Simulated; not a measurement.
The reference is GaSe in the beta-GaS type structure (space group P6_3/mmc, No. 194; a = 3.754 Å, c = 16.118 Å; layered, stacked along the Cartesian z axis).

All numbers come from r2SCAN+rVV10, no SOC.

For the base:

```
Item                  Result
-------------------  -------
Band gap             1.47 eV
Smallest direct gap  1.47 eV
```

The change: a free-standing slab of 3 layers (12 atoms, 4 a layer) is cut normal to the stacking axis, with 15 Å of vacuum and the in-plane cell relaxed.

Problem. Predict the new band gap, gap character, electron mass, excess energy per area of both faces and smallest direct gap.

Solution. The band gap increases by 0.39 eV to 1.86 eV; the gap character is indirect, K–Γ (90 % along) → Γ; the electron mass (in plane) is 0.15 mₑ (at Γ); the excess energy per area of both faces (slab less bulk energy over the cell's area: twice a surface energy) amounts to 0.25 J/m²; the smallest direct gap increases by 0.40 eV, from 1.47 eV to 1.87 eV.

Slab and bulk use different k-meshes, which limits the precision of the excess energy. Masses are band curvatures over ±0.01 Å⁻¹ around the edge. Stability against distortions was not tested. Labels are those of the standard path for the cell's own space group.
